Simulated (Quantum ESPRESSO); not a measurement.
A series of runs on Mg14GaCo (Amm2, 16 atoms in the cell)

```xyz
16
Lattice="9.9258 0.0000 0.0000 0.0000 3.1378 5.3915 0.0000 -3.1378 5.3915" Properties=species:S:1:pos:R:3 pbc="T T T"
Mg     0.0000     0.0000     1.7775
Mg     0.0000     0.0000     7.1605
Mg     4.9629    -1.5604     4.3230
Mg     4.9629     1.5604     4.3230
Mg     0.0000    -1.5552     4.5117
Mg     0.0000     1.5552     4.5117
Mg     2.7425    -1.6148     6.3574
Mg     7.1833     1.6148     6.3574
Mg     7.1833    -1.6148     6.3574
Mg     2.7425     1.6148     6.3574
Mg     2.5551     0.0000     3.5552
Mg     7.3707     0.0000     3.5552
Mg     2.4610     0.0000     8.9919
Mg     7.4648     0.0000     8.9919
Ga     4.9629     0.0000     7.2295
Co     4.9629     0.0000     1.9035
```

Base run A: Quantum ESPRESSO with PBEsol, SSSP 1.1.2 efficiency (PBE) pseudopotentials, self-consistent single point.

Its settings: ecutwfc = 70 Ry; ecutrho = 560 Ry; occupations = smearing; smearing = methfessel-paxton; degauss = 0.0147 Ry; input_dft = pbesol; K_POINTS = automatic 2 4 4 0 0 0; conv_thr = 1e-10 Ry; mixing_beta = 0.4.

The starting cell comes from a database of computed structures (which also holds hypothetical and non-ambient phases and stackings), without a prior relaxation at this level. Spin polarisation is off.

ΔF is the free energy per atom less that of run A. 

Run A gave: pressure (GPa) -1.06; largest force (eV/Å) 0.063.

Runs:
- B: lattice scaled by 0.97
- C: lattice scaled by 0.97; ecutwfc: 70 Ry → 42 Ry; ecutrho: 560 Ry → 336 Ry
- D: lattice scaled by 0.985
- E: lattice scaled by 0.985; ecutwfc: 70 Ry → 42 Ry; ecutrho: 560 Ry → 336 Ry
- F: lattice scaled by 1.015
- G: lattice scaled by 1.015; ecutwfc: 70 Ry → 42 Ry; ecutrho: 560 Ry → 336 Ry
- H: lattice scaled by 1.03

**Question.** What does run G change against A?

**Answer.** The free energy goes up by 15.9 meV/atom, the pressure goes from -1.06 to -2.81 GPa and the largest force goes from 0.063 to 0.101 eV/Å.

**Question.** What does run E change against A?

**Answer.** The free energy rises by 4.7 meV/atom, the pressure goes from -1.06 to 0.85 GPa and the largest force goes from 0.063 to 0.040 eV/Å.

**Question.** What does run D change against A?

**Answer.** The free energy hardly moves (within 1 meV/atom), the pressure goes from -1.06 to 0.97 GPa and the largest force goes from 0.063 to 0.040 eV/Å.

| run | ΔF (meV/atom) | pressure (GPa) | largest force (eV/Å) |
|---|---|---|---|
| A | 0.00 | -1.06 | 0.063 |
| B | 12.0 | 3.45 | 0.091 |
| C | 17.3 | 3.31 | 0.092 |
| D | -0.31 | 0.97 | 0.040 |
| E | 4.7 | 0.85 | 0.040 |
| F | 11.3 | -2.71 | 0.105 |
| G | 15.9 | -2.81 | 0.101 |
| H | 32.1 | -4.04 | 0.143 |
